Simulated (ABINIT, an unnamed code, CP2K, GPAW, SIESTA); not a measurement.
# One structure in several programs: Tl (P6_3/mmc, 4 atoms in the cell)

Self-consistent single point.

```yaml
crystal:
  lattice:
    - [3.47706, 0.00000, 0.00000]
    - [-1.73853, 3.01122, 0.00000]
    - [0.00000, 0.00000, 11.16421]
  atoms:
    - { symbol: Tl, position: [0.00000, 0.00000, 0.00000] }
    - { symbol: Tl, position: [0.00000, 0.00000, 0.50000] }
    - { symbol: Tl, position: [0.33333, 0.66667, 0.25000] }
    - { symbol: Tl, position: [0.66667, 0.33333, 0.75000] }
```

Shared settings, as the unnamed code writes them: kpoints.mp_grid.grid = 11 11 3; scf.occupations.method = fermi_dirac; scf.occupations.width = 0.1 eV. Potentials and cutoffs stand in the table.

```json
[
 {"code": "ABINIT", "model": "LDA (PW92), norm-conserving pseudopotentials (PseudoDojo nc-sr-04 LDA standard)", "pressure (GPa)": "-2.70", "cutoff": "844 eV"},
 {"code": "SIESTA", "model": "LDA PW92, numerical atomic orbitals DZP, PseudoDojo LDA standard norm-conserving potentials (rewritten from UPF to PSML)", "pressure (GPa)": "-2.72", "cutoff": "grid 400 Ry"},
 {"code": "unnamed code", "model": "LDA (PW92), PAW files made with PBE", "pressure (GPa)": "-2.62", "cutoff": "420 eV"},
 {"code": "CP2K", "model": "LDA (Pade form), GPW, TZVP-MOLOPT-SR-GTH basis, GTH-PADE potentials (GTH_POTENTIALS)", "pressure (GPa)": "-2.49", "cutoff": "grid 500 Ry"},
 {"code": "GPAW", "model": "LDA (Perdew-Wang 92), GPAW PAW datasets LDA (gpaw-data 1.0.1)", "pressure (GPa)": "-2.92", "cutoff": "600 eV"}
]
```

On the unnamed code's run: spin-orbit coupling is off.

The spread over the programs that give each value: pressure within 0.43 GPa.

SIESTA and CP2K use small atom-centred bases, whose incompleteness enters pressures, forces and empty levels differently from a plane-wave cutoff. The unnamed code's pressure is given at a fixed set of plane waves, as the other plane-wave codes print theirs.

The starting cell comes from a database of computed structures (which also holds hypothetical and non-ambient phases and stackings), without a prior relaxation at this level. Its lattice was rescaled by a random factor within 2.5 % of one.

Left out of this page: Elk and FLEUR (not drawn, or without a comparable value).

Keys are those of the unnamed code.
